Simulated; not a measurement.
## Worked example: self-consistent single point of Ga3Hg (I4/mmm, 4 atoms in the cell) in the unnamed code

Method: PBEsol, PAW files made with PBE (plane waves; the unnamed code).

Input as run:

Unnamed-code input:
```yaml
# Ga3Hg
crystal:
  lattice:
    - [-2.121365, 2.121365, 4.644065]
    - [2.121365, -2.121365, 4.644065]
    - [2.121365, 2.121365, -4.644065]
  atoms:
    - { symbol: Ga, position_ang: [0.000000, 2.121365, 2.322033] }
    - { symbol: Ga, position_ang: [2.121365, 0.000000, 2.322033] }
    - { symbol: Ga, position_ang: [0.000000, 0.000000, 4.644065] }
    - { symbol: Hg, position_ang: [0.000000, 0.000000, 0.000000] }
basis:
  ecutwfc: 420.0
kpoints:
  mp_grid: { grid: [7, 7, 7] }
hamiltonian:
  xc: pbesol
  pseudopotentials: { paw: { folder: ./paw }, kind: paw }
scf:
  occupations: { method: fermi_dirac, width: 0.136 }
output:
  forces: true
  eigenvalues: true
  stress: true
```

Log, with long lists cut:

```
WARN dft: RAYON_NUM_THREADS=1 ignored (pool sized by the plan → 1); use --threads N
Pseudopotentials: kind: paw
Pseudopotential: Ga, paw, valence charge 13
Pseudopotential: Hg, paw, valence charge 20
Crystal: 4 atoms, lattice volume = 83.597 Å³
Basis set: ecut = 420 eV, 1639 PW (Γ), exchange–correlation on 80×80×80 points (8 copies of the dense FFT grid, shifted against one another)
Bands: 36, of which v1, the nominal top of the filled ones, is band 30 counted from 1 (29 counted from 0)
Symmetry: 16 space group operations
Space group: I4/mmm (ITA 139), of the structure as read, at distance tolerance 4.4e-5 Å
k-points: 40 of 343
PAW frozen core: Ga, regenerated for the run's functional, and the local potential with it
PAW frozen core: Hg, regenerated for the run's functional, and the local potential with it
Initial density: superposition of atomic densities (chi_scale 0.1, normalization cell, long waves kept (reshape's long-wave potential 0.00 eV rms))
Initial wavefunctions: pseudopotential atomic-orbital guess
Eigensolver: davidson
Functional: x = pbesol(κ = 0.804, μ = 0.12345679012345678), c = pbesol(β = 0.046)
SCF iter   1: F=—  HF=-24900.340577 eV  |F-HF|=—  |Δ(HF+E_count)|=         —  Δρ=4.81e-2  dr2=3.66e0  ethr=3.10e-3  ⟨swp⟩=4.9  Hψ=4790  notcnv=0
all-band conjugate gradients solve this SCF's bands
preconditioner: auto → Kerker (q_TF=auto, 2.574 Å⁻¹)
SCF iter   2: F=—  HF=-24899.579753 eV  |F-HF|=—  |Δ(HF+E_count)|=   7.61e-1  Δρ=2.06e-2  dr2=8.08e-1  ethr=3.10e-3  ⟨swp⟩=2.0  Hψ=2362  notcnv=0
SCF iter   3: F=—  HF=-24899.357776 eV  |F-HF|=—  |Δ(HF+E_count)|=   2.22e-1  Δρ=7.08e-3  dr2=9.45e-2  ethr=1.37e-3  ⟨swp⟩=2.0  Hψ=2150  notcnv=0  defer=1
SCF iter   4: F=—  HF=-24899.335278 eV  |F-HF|=—  |Δ(HF+E_count)|=   2.25e-2  Δρ=2.21e-3  dr2=4.48e-3  ethr=1.60e-4  ⟨swp⟩=2.0  Hψ=1823  notcnv=0  defer=1
SCF iter   5: F=—  HF=-24899.334403 eV  |F-HF|=—  |Δ(HF+E_count)|=   8.75e-4  Δρ=8.98e-4  dr2=5.79e-4  ethr=7.60e-6  ⟨swp⟩=2.2  Hψ=2664  notcnv=0  defer=1
SCF iter   6: F=—  HF=-24899.333880 eV  |F-HF|=—  |Δ(HF+E_count)|=   5.23e-4  Δρ=3.95e-4  dr2=1.55e-4  ethr=9.82e-7  ⟨swp⟩=2.0  Hψ=2458  notcnv=0  defer=1
SCF iter   7: F=—  HF=-24899.333844 eV  |F-HF|=—  |Δ(HF+E_count)|=   3.62e-5  Δρ=8.05e-5  dr2=9.57e-6  ethr=2.63e-7  ⟨swp⟩=2.0  Hψ=2405  notcnv=0  defer=1
SCF iter   8: F=—  HF=-24899.333857 eV  |F-HF|=—  |Δ(HF+E_count)|=   1.30e-5  Δρ=2.77e-5  dr2=6.74e-7  ethr=1.62e-8  ⟨swp⟩=2.1  Hψ=2404  notcnv=0  defer=1
SCF iter   9: F=—  HF=-24899.333857 eV  |F-HF|=—  |Δ(HF+E_count)|=   2.93e-7  Δρ=1.26e-5  dr2=1.44e-7  ethr=1.69e-10  ⟨swp⟩=6.0  Hψ=6293  notcnv=0
SCF iter  10: F=-24899.333857 eV  HF=-24899.333857 eV  |F-HF|=2.48e-9  |Δ(HF+E_count)|=   6.69e-8  Δρ=4.79e-6  dr2=1.95e-8  ethr=1.69e-10  ⟨swp⟩=4.2  Hψ=5066  notcnv=0
SCF 1 converged in 10 iterations: F = -24899.333857 eV  dr2 = 1.95e-8
SCF converged after 10 iterations
Free energy (F): -24899.333857 eV
Harris-Foulkes:  -24899.333857 eV  (|F-HF|=2.48e-9)
Internal energy: -24899.233475 eV  (E = F + TS)
E sigma→0 (E₀):  -24899.283666 eV
Entropy (-TS):   -0.100382 eV (-25.095 meV/atom)
Fermi energy:    10.542123 eV
--- Per-component energies (eV) ---
  E_band       = -548.799843
  E_kinetic    = 905.672972
  E_local      = -6508.708336  (includes V_loc(G=0)·N_el)
  E_nonlocal   = -206.295716
  E_hartree    = 3657.015354
  E_xc         = -398.281151
  E_vxc        = -417.511592  (∫ρ·V_xc dr)
  E_paw        = -15645.735771  (= ΣΔE_a)
  E_vpaw       = -1635.988956  (= ΣTr[D̂ρ^β])
  E_aug_tail   = -0.000137  (compensation charges beyond the density's cutoff)
  E_ewald      = -6705.818338
  E_core_change = 2.917647  (= ΣΔE_core)
  E_smearing   = -0.100382  (= −TS)
  E_closure    = 0.000000  (closes the sum)
  Σ components = -24899.333857   (vs F -24899.333857, Δ=0.00e0)
--- Forces (eV/Å), atoms counted from 1 ---
  atom   1  Ga    -0.00000000     0.00000000     0.00000000
   [... zero for the other atoms too ...]
  max |Σ_I F_I| component: 3.04e-18 eV/Å
--- Stress (GPa, compression-positive) ---
       -3.742291      -0.000000       0.000000
       -0.000000      -3.742291      -0.000000
        0.000000       0.000000      -3.599702
  P = ⅓ Tr σ = -3.6948 GPa (-36.948 kbar)
  The stress holds the Pulay correction. Without it, at fixed plane waves, as pw.x and ABINIT print it: P = -3.7312 GPa
--- Band table (eV; the first three rows and the last of 40) ---
  k-point 0: bands = ["-104.6950", "-52.9808", "-52.9808", "-52.9662", "-4.3855", "-4.3231", "-4.3116", "-4.2645", "-4.2645", "-4.2537", "-4.2537", "-4.2316", "-4.2252", "-4.1927", "-4.1668", "-4.1382", "-4.1382", "-4.1290", "-4.0563", "0.2414", [...]
  k-point 1: bands = ["-104.6950", "-52.9808", "-52.9808", "-52.9662", "-4.3627", "-4.3043", "-4.2961", "-4.2763", "-4.2577", "-4.2530", "-4.2519", "-4.2185", "-4.2159", "-4.1879", "-4.1796", "-4.1540", "-4.1433", "-4.1418", "-4.0825", "0.5986", [...]
  k-point 2: bands = ["-104.6950", "-52.9810", "-52.9809", "-52.9662", "-4.3353", "-4.3018", "-4.2764", "-4.2544", "-4.2448", "-4.2443", "-4.2437", "-4.2329", "-4.2068", "-4.1821", "-4.1803", "-4.1775", "-4.1671", "-4.1667", "-4.1026", "1.6180", [...]
  k-point 39: bands = ["-104.6950", "-52.9808", "-52.9808", "-52.9662", "-4.3632", "-4.3377", "-4.3362", "-4.3346", "-4.2830", "-4.2784", "-4.2355", "-4.1951", "-4.1830", "-4.1741", "-4.1482", "-4.1294", "-4.1283", "-4.1259", "-4.0739", "2.1204", [...]
```

The run converged in 10 iterations.

The starting cell comes from a database of computed structures (which also holds hypothetical and non-ambient phases and stackings), without a prior relaxation at this level. Spin-orbit coupling is off. With a pressure of about -4 GPa the cell is away from its equilibrium volume at this level. The unnamed code's pressure includes its estimate of the finite-basis (Pulay) stress.
